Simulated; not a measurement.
Starting structure for the (100) surface of tetragonal PbTiO3 in its 1x1 cell (cut with top plane O + Pb, bottom plane 2 O + Ti), relaxed from an ideal cut (the real face may reconstruct), with unlike faces, outermost plane spacing 1.92 Å in the ideal cut.

```
CELL_PARAMETERS angstrom
      3.83896     0.00000     0.00000
      0.00000     4.78096     0.00000
      0.00000     0.00000    29.50000
ATOMIC_POSITIONS crystal
  O  0.00000 0.64328 0.27226
  O  0.50000 0.16817 0.27226
  Ti 0.50000 0.53210 0.27226
  O  0.50000 0.64328 0.33733
  Pb 0.00000 0.97318 0.33733
  O  0.00000 0.64328 0.40240
  O  0.50000 0.16817 0.40240
  Ti 0.50000 0.53210 0.40240
  O  0.50000 0.64328 0.46747
  Pb 0.00000 0.97318 0.46747
  O  0.00000 0.64328 0.53253
  O  0.50000 0.16817 0.53253
  Ti 0.50000 0.53210 0.53253
  O  0.50000 0.64328 0.59760
  Pb 0.00000 0.97318 0.59760
  O  0.00000 0.64328 0.66267
  O  0.50000 0.16817 0.66267
  Ti 0.50000 0.53210 0.66267
  O  0.50000 0.64328 0.72774
  Pb 0.00000 0.97318 0.72774
```

The numbers are results of PBE (plane waves to 420 eV, PAW), not measurements.

Model: 20-atom slab, O12Pb4Ti4, 13.4 Å thick at the start, 7x6x1 mesh, Fermi-Dirac 0.025 eV, dipole correction, all atoms relaxed; held to the start's symmetry, so lower structures may exist; no spin, no spin-orbit, no U.

**Question.** Which atoms move most when this structure relaxes, how far, and what energy is gained?

**Answer.** the energy falls by 0.60 eV. Moves over a fifth of the largest (Å, atoms counted from 1):

```csv
atom,Δx,Δy,Δz
O2,0.00,0.02,0.21
Pb5,0.00,0.09,-0.18
O1,0.00,-0.07,-0.16
Pb20,0.00,-0.15,-0.06
Ti3,0.00,0.01,0.14
O17,0.00,-0.02,0.10
O19,0.00,0.04,-0.07
Ti18,0.00,0.00,0.05
Pb10,0.00,0.01,-0.04
O16,0.00,0.04,-0.01
```

Path of the relaxation:

| step | E − E_final (eV) | largest force component (eV/Å) |
|---|---|---|
| 1 | 0.605 | 2.135 |
| 2 | 0.167 | 1.229 |
| 3 | 0.042 | 0.578 |
| 4 | 0.014 | 0.310 |
| 6 | 0.001 | 0.037 |
| 8 | 0.000 | 0.017 |
